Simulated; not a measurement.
Start from HfO2 (space group Pca2_1, No. 29; a = 5.294 Å, b = 5.069 Å, c = 5.101 Å).

(Cell as relaxed with PBE.)

Levels (PAW): PBE (420 eV, no spin-orbit coupling); r2SCAN (500 eV, no SOC).

Each level relaxes its own structure.

```tsv
base	PBE	r2SCAN
volume per atom	11.41 Å³	11.13 Å³
band gap	4.39 eV	4.97 eV
```

Now apply this change: a hydrostatic pressure of 45 GPa.

```tsv
quantity	PBE	r2SCAN
shift of the gap caused by the change	-0.79 eV	?
band gap	3.60 eV	?
shortest interatomic distance	197.9 pm	?
gap character	direct at X	?
```

Question: Given the PBE results, estimate those of r2SCAN.

Answer: 
- shift of the gap caused by the change, r2SCAN: -0.79 eV
- band gap, r2SCAN: 4.18 eV
- shortest interatomic distance, r2SCAN: 196.9 pm
- gap character, r2SCAN: direct at X

PBE's band gap lies 0.58 eV below r2SCAN's; PBE's shortest interatomic distance lies 1.0 pm above r2SCAN's (0.5 %); the two agree on the shift of the gap caused by the change and gap character. Neither level is exact; r2SCAN is the comparison here, not a measurement.

With Hf present, leaving out spin-orbit coupling can change the band edges. Load acts through the strain it causes; cell and atoms are relaxed under it. No phonon test of stability was made. Competing high-pressure phases were not computed. Along this pressure series the structure jumps between pressure 30 GPa and pressure 45 GPa; cells beyond that are another form of it. This is not the structure that HfO2 has at room temperature and ambient pressure. Labels are those of the standard path for the cell's own space group.
